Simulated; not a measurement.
Results of r²SCAN (PAW) for fluorite AuAl₂.

Numerical settings: plane-wave cutoff 600 eV, 18×18×18 k mesh, Fermi–Dirac smearing of a width set by the program, scalar-relativistic PAW data made under PBE.

Computed at the level's own relaxed cell.

```
Al2Au
1.0
    0.00000     3.00506     3.00506
    3.00506     0.00000     3.00506
    3.00506     3.00506     0.00000
Al Au
2 1
Direct
  0.25000   0.25000   0.25000
  0.75000   0.75000   0.75000
  0.00000   0.00000   0.00000
```

Question: Give the elastic tensor (Voigt notation, GPa, ions relaxed, in the Cartesian axes of the cell as printed).

Answer: 
```
  160.2    97.4    97.4     0.0     0.0     0.0
   97.4   160.2    97.4     0.0     0.0     0.0
   97.4    97.4   160.2     0.0     0.0     0.0
    0.0     0.0     0.0    56.4     0.0     0.0
    0.0     0.0     0.0     0.0    56.4     0.0
    0.0     0.0     0.0     0.0     0.0    56.4
```

Spin–orbit coupling is not included; it can shift volumes and moduli of such heavy elements.

The computed numbers hold no vibrational or temperature effects.
